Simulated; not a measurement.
**MoTe2 (√7×√7) on MoS2 (3×3), twisted by 139.1° (MoS2 trigonal-prismatic (1H); MoTe2 trigonal-prismatic (1H); layers strained to one cell)**

All values below come from PBE+D3(BJ) (plane waves to 420 eV, PAW). Scalar-relativistic, without spin–orbit coupling; the runs are not spin-polarised; with elements this heavy it can move edges by tenths of an eV. Its k-point mesh 4×4×1, Fermi–Dirac width 0.01 eV. A dipole correction is on.

```
Quantity                                                                                                           Value
---------------------------------------------------------------------------------------------------  -------------------
gap between facing atomic planes                                                                                  3.34 Å
step of the vacuum level across the stack (top less bottom)                                                     -0.17 eV
in-plane strain of MoTe2 against the same sheet relaxed alone                                                     +2.1 %
interaction energy of the frozen layers                                                                     -27.0 meV/Å²
interaction energy without the D3 term at this geometry                                                      +5.9 meV/Å²
PBE gap over the mesh and listed points off it                                                                   0.93 eV
valence and conduction edges under the vacuum level of the lower face                                   5.09 and 4.16 eV
valence and conduction offsets, upper less lower, from the shift of the potential inside the sheets   +0.84 and +0.08 eV
pair of offsets from the separate layers' vacuum levels                                               +1.00 and +0.24 eV
alignment                                                                                            type II (staggered)
```

```
CELL_PARAMETERS angstrom
      9.46195     0.00000     0.00000
     -4.73097     8.19429     0.00000
      0.00000     0.00000    27.94000
ATOMIC_POSITIONS crystal
  S  0.22145 0.11140 0.31969
  S  0.22238 0.44442 0.31990
  S  0.22204 0.77762 0.31990
  S  0.55432 0.11038 0.31940
  S  0.55606 0.44568 0.31940
  S  0.55558 0.77796 0.31990
  S  0.88860 0.11004 0.31969
  S  0.88962 0.44394 0.31940
  S  0.88996 0.77855 0.31969
  Mo 0.11050 0.22222 0.37597
  Mo 0.11126 0.55520 0.37592
  Mo 0.11172 0.88950 0.37597
  Mo 0.44426 0.22319 0.37536
  Mo 0.44480 0.55606 0.37592
  Mo 0.44394 0.88874 0.37592
  Mo 0.77681 0.22107 0.37536
  Mo 0.77893 0.55574 0.37536
  Mo 0.77778 0.88828 0.37597
  S  0.22285 0.11279 0.43195
  S  0.22250 0.44433 0.43223
  S  0.22183 0.77750 0.43223
  S  0.55417 0.11191 0.43121
  S  0.55774 0.44583 0.43121
  S  0.55567 0.77817 0.43223
  S  0.88721 0.11006 0.43195
  S  0.88809 0.44226 0.43121
  S  0.88994 0.77715 0.43195
  Te 0.19032 0.95109 0.55163
  Te 0.04891 0.23923 0.55163
  Te 0.33333 0.66667 0.55178
  Te 0.62041 0.09457 0.55231
  Te 0.47415 0.37959 0.55231
  Te 0.76077 0.80968 0.55163
  Te 0.90543 0.52585 0.55231
  Mo 0.14366 0.71482 0.61611
  Mo 0.00000 0.00000 0.61555
  Mo 0.28518 0.42884 0.61611
  Mo 0.57116 0.85634 0.61611
  Mo 0.42815 0.14186 0.61586
  Mo 0.71371 0.57185 0.61586
  Mo 0.85814 0.28629 0.61586
  Te 0.19019 0.95260 0.67994
  Te 0.04740 0.23759 0.67994
  Te 0.33333 0.66667 0.68029
  Te 0.61954 0.09548 0.67991
  Te 0.47594 0.38046 0.67991
  Te 0.76241 0.80981 0.67994
  Te 0.90452 0.52406 0.67991
```
